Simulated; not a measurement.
**BaF2 (Pnma, No. 62, 12 atoms in the cell; start mp-555585; a measured phase of this formula has another space group): properties by level of theory**

```csv
level (code),cohesive energy (eV/atom),band gap (eV)
LDA,5.99,7.04
PBEsol,5.49,7.05
r²SCAN,5.43,7.75
r²SCAN+rVV10,[?],7.72
```

**Question.** Complete the blanks.

**Answer.** 
- r²SCAN+rVV10, cohesive energy (eV/atom): 5.55

Computed values are for a static lattice. Spin–orbit coupling is included only where a level's name says +SOC; with heavier elements it mostly lowers gaps and can invert bands.  Each level is taken at its own relaxed cell. Cutoffs differ between the levels. The program's density-functional and Hartree–Fock values are scalar-relativistic unless marked +SOC, with PAW data made under PBE.

Caveats: the relaxation could not lower the start's symmetry, so the cell can be a saddle point above a distorted one (LDA, PBEsol, r²SCAN, r²SCAN+rVV10). The program's density-functional and Hartree–Fock values are scalar-relativistic unless marked +SOC, with PAW data made under PBE.

Unless a cell is named, each level is at its own relaxed cell (LDA 16.57, PBEsol 17.46, r²SCAN 17.87, r²SCAN+rVV10 17.53 Å³/atom).

Free atoms are spin-polarised, in the lowest state found; at levels without +SOC their spin–orbit coupling is left out.

A start named mp-… is a Materials Project structure, which need not be a measured phase.
